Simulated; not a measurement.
The parent structure is CdO in the rock salt structure (space group Fm-3m, No. 225).

```yaml
crystal:
  lattice:
    - [0.00000, 2.38379, 2.38379]
    - [2.38379, 0.00000, 2.38379]
    - [2.38379, 2.38379, 0.00000]
  atoms:
    - { symbol: O, position: [0.00000, 0.00000, 0.00000] }
    - { symbol: Cd, position: [0.50000, 0.50000, 0.50000] }
```

Cartesian axes are those of the cell as printed.

Calculations: Kohn–Sham DFT with the PBE functional, run with PAW and 420 eV plane waves, no spin-orbit coupling.

Before the change:

- Pressure: 0.0 GPa
- Shortest interatomic distance: 4.505 bohr
- Band gap: zero

Perturbation: the symmetric strain tensor [-0.0092 0.0128 -0.0043; 0.0128 0.0066 -0.0028; -0.0043 -0.0028 0.0214], atoms relaxed at fixed cell.

**Question.** What happens to the energy relative to the base, pressure, shortest interatomic distance and band gap?

**Answer.** The energy rises by 4.7 meV/atom; the pressure (mean of the normal stresses, compression positive) goes from zero to -2.1 GPa; the shortest interatomic distance drops by 0.041 bohr (4.505 bohr → 4.464 bohr); the band gap remains zero.

The mesh was chosen for an insulator and is coarse for the gapless case. Without a gap, meshes like the base's 12×12×12 leave anisotropic stresses uncertain by several tenths of a GPa, and small strain energies with them. Whether these cells are dynamically stable was not tested. The final runs are not spin-polarised. A zero or small gap of CdO can be the functional's error rather than a property of the material.
